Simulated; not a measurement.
# Input and output of a self-consistent single point for GeTe (R3m, 2 atoms in the cell) (unnamed code)

Computed with PBE, PAW files (plane waves; the unnamed code).

The input file:

Unnamed-code input:
```yaml
crystal:
  lattice:
    - [2.100778, 1.212885, 3.690064]
    - [-2.100778, 1.212885, 3.690064]
    - [0.000000, -2.425771, 3.690064]
  atoms:
    - { symbol: Ge, position: [0.996747, 0.996747, 0.996747] }
    - { symbol: Te, position: [0.528777, 0.528777, 0.528777] }
basis:
  ecutwfc: 30.9 Ry
kpoints:
  mp_grid: { grid: [7, 7, 7] }
hamiltonian:
  xc: pbe
  pseudopotentials: { paw: { folder: ./paw }, kind: paw }
scf:
  occupations: { method: fixed }
output:
  forces: true
  eigenvalues: true
  stress: true
```

Log, with long lists cut:

```
WARN dft: RAYON_NUM_THREADS=1 ignored (pool sized by the plan → 1); use --threads N
Pseudopotentials: kind: paw
Pseudopotential: Ge, paw, valence charge 14
Pseudopotential: Te, paw, valence charge 16
Crystal: 2 atoms, lattice volume = 56.414 Å³
Basis set: ecut = 420.4159175005146 eV, 1099 PW (Γ), exchange–correlation on 60×60×60 points (8 copies of the dense FFT grid, shifted against one another)
Bands: 19, of which v1, the nominal top of the filled ones, is band 15 counted from 1 (14 counted from 0)
Symmetry: 6 space group operations
Space group: R3m (ITA 160), of the structure as read, at distance tolerance 3.8e-5 Å
k-points: 44 of 343 (time reversal used)
Initial density: superposition of atomic densities (chi_scale 0.1, normalization cell, long waves kept (reshape's long-wave potential 0.00 eV rms))
Initial wavefunctions: pseudopotential atomic-orbital guess
Eigensolver: davidson
Functional: x = pbe(κ = 0.804, μ = 0.2195149727645171), c = pbe(β = 0.06672455060314922)
SCF iter   1: F=—  HF=-11275.225921 eV  |F-HF|=—  |Δ(HF+E_count)|=         —  Δρ=1.42e-2  dr2=8.07e-2  ethr=3.10e-3  ⟨swp⟩=5.0  Hψ=3604  notcnv=0  defer=79
all-band conjugate gradients solve this SCF's bands
preconditioner: auto → none
SCF iter   2: F=—  HF=-11275.229830 eV  |F-HF|=—  |Δ(HF+E_count)|=   3.91e-3  Δρ=7.00e-3  dr2=1.89e-2  ethr=2.69e-4  ⟨swp⟩=2.0  Hψ=1279  notcnv=0  defer=85
SCF iter   3: F=—  HF=-11275.234880 eV  |F-HF|=—  |Δ(HF+E_count)|=   5.05e-3  Δρ=1.95e-3  dr2=4.72e-3  ethr=6.30e-5  ⟨swp⟩=2.3  Hψ=1143  notcnv=0  defer=86
SCF iter   4: F=—  HF=-11275.233381 eV  |F-HF|=—  |Δ(HF+E_count)|=   1.50e-3  Δρ=4.29e-4  dr2=9.20e-5  ethr=1.57e-5  ⟨swp⟩=3.0  Hψ=1435  notcnv=0  defer=86
SCF iter   5: F=—  HF=-11275.233373 eV  |F-HF|=—  |Δ(HF+E_count)|=   8.28e-6  Δρ=1.27e-4  dr2=3.87e-6  ethr=3.07e-7  ⟨swp⟩=2.0  Hψ=1276  notcnv=0  defer=86
SCF iter   6: F=—  HF=-11275.233375 eV  |F-HF|=—  |Δ(HF+E_count)|=   2.23e-6  Δρ=1.94e-5  dr2=1.61e-7  ethr=1.29e-8  ⟨swp⟩=2.0  Hψ=1496  notcnv=0  defer=86
SCF iter   7: F=-11275.233375 eV  HF=-11275.233375 eV  |F-HF|=6.69e-9  |Δ(HF+E_count)|=   8.20e-8  Δρ=5.51e-6  dr2=1.29e-8  ethr=3.33e-10  ⟨swp⟩=10.3  Hψ=5066  notcnv=0
SCF 1 converged in 7 iterations: F = -11275.233375 eV  dr2 = 1.29e-8
SCF converged after 7 iterations
Free energy (F): -11275.233375 eV
Harris-Foulkes:  -11275.233375 eV  (|F-HF|=6.69e-9)
Internal energy: -11275.233375 eV  (E = F + TS)
E sigma→0 (E₀):  -11275.233375 eV
Fermi energy:    8.562819 eV
--- Per-component energies (eV) ---
  E_band       = -410.003022
  E_kinetic    = 262.389864
  E_local      = -3755.522227  (includes V_loc(G=0)·N_el)
  E_nonlocal   = 277.928841
  E_hartree    = 1823.595260
  E_xc         = -194.039533
  E_vxc        = -166.551897  (∫ρ·V_xc dr)
  E_paw        = -6677.818296  (= ΣΔE_a)
  E_vpaw       = -675.434130  (= ΣTr[D̂ρ^β])
  E_aug_tail   = 0.000103  (compensation charges beyond the density's cutoff)
  E_ewald      = -3011.767388
  E_smearing   = -0.000000  (= −TS)
  E_closure    = -0.000000  (closes the sum)
  Σ components = -11275.233375   (vs F -11275.233375, Δ=0.00e0)
--- Forces (eV/Å), atoms counted from 1 ---
  atom   1  Ge     0.00000000     0.00000000    -0.05007851
  atom   2  Te     0.00000000    -0.00000000     0.05006885
  max |Σ_I F_I| component: 9.66e-6 eV/Å
--- Stress (GPa, compression-positive) ---
        0.306448       0.000000      -0.000000
       -0.000000       0.306448       0.000000
        0.000000       0.000000      -0.481837
  P = ⅓ Tr σ = 0.0437 GPa (0.437 kbar)
  The stress holds the Pulay correction. Without it, at fixed plane waves, as pw.x and ABINIT print it: P = 0.0203 GPa
--- Band table (eV; the first three rows and the last of 44) ---
  k-point 0: bands = ["-28.2058", "-28.2058", "-28.1949", "-28.1949", "-28.1907", "-16.1148", "-16.1148", "-16.1065", "-16.1065", "-16.1033", "-4.2391", "3.6449", "6.7996", "7.1043", "7.1043", "11.3366", "11.8972", "11.8972", "14.6606"]
  k-point 1: bands = ["-28.2057", "-28.2054", "-28.1950", "-28.1949", "-28.1905", "-16.1151", "-16.1144", "-16.1067", "-16.1067", "-16.1030", "-4.0369", "2.8996", "6.7685", "7.0433", "7.4240", "10.9902", "11.4001", "11.4241", "14.1187"]
  k-point 2: bands = ["-28.2057", "-28.2045", "-28.1951", "-28.1949", "-28.1899", "-16.1160", "-16.1138", "-16.1069", "-16.1068", "-16.1021", "-3.4656", "1.4183", "6.7665", "6.9368", "7.9066", "10.0043", "10.4070", "10.4857", "14.7436"]
  k-point 43: bands = ["-28.2059", "-28.2055", "-28.1943", "-28.1941", "-28.1900", "-16.1164", "-16.1155", "-16.1058", "-16.1055", "-16.1025", "-2.9072", "0.2754", "5.6897", "6.9256", "7.9713", "10.2167", "10.2670", "11.9712", "15.7595"]
```

The run converged in 7 iterations.

The starting cell comes from a database of computed structures (which also holds hypothetical and non-ambient phases and stackings), without a prior relaxation at this level. Its lattice was rescaled by up to half a per cent. One atom was moved a little off its site on purpose. Spin-orbit coupling is off. The unnamed code's pressure includes its estimate of the finite-basis (Pulay) stress.
